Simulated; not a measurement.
Start of a relaxation of PtSe2 on SnS2 (SnS2 octahedral (1T); PtSe2 octahedral (1T); facing atoms over hollows or bridges; layers strained to one cell):

```yaml
crystal:
  lattice:
    - [3.66429, 0.00000, 0.00000]
    - [-1.83214, 3.17337, 0.00000]
    - [0.00000, 0.00000, 26.68000]
  atoms:
    - { symbol: S, position: [0.66667, 0.33333, 0.33733] }
    - { symbol: Sn, position: [0.00000, 0.00000, 0.39280] }
    - { symbol: S, position: [0.33333, 0.66667, 0.44828] }
    - { symbol: Se, position: [0.00000, 0.00000, 0.56447] }
    - { symbol: Pt, position: [0.66667, 0.33333, 0.61357] }
    - { symbol: Se, position: [0.33333, 0.66667, 0.66267] }
```

Calculation: PBE+D3(BJ) (plane waves to 420 eV, PAW). Spin–orbit coupling is left out. Its k-point mesh 9×9×1, Fermi–Dirac width 0.01 eV. A dipole correction is on.

Held fixed: the whole cell; free forces relaxed under 0.012 eV/Å.

Q: What does it relax into, and how much energy is released?

A: The energy falls by 0.026 eV, and the end has space group P3m1, which the start had and the run cannot lower; the largest move of an atom within the cell is 0.143 Å (Se4).

```yaml
crystal:
  lattice:
    - [3.66429, 0.00000, 0.00000]
    - [-1.83214, 3.17337, 0.00000]
    - [0.00000, 0.00000, 26.68000]
  atoms:
    - { symbol: S, position: [0.66667, 0.33333, 0.34144] }
    - { symbol: Sn, position: [0.00000, 0.00000, 0.39698] }
    - { symbol: S, position: [0.33333, 0.66667, 0.45260] }
    - { symbol: Se, position: [0.00000, 0.00000, 0.55909] }
    - { symbol: Pt, position: [0.66667, 0.33333, 0.60912] }
    - { symbol: Se, position: [0.33333, 0.66667, 0.65989] }
```
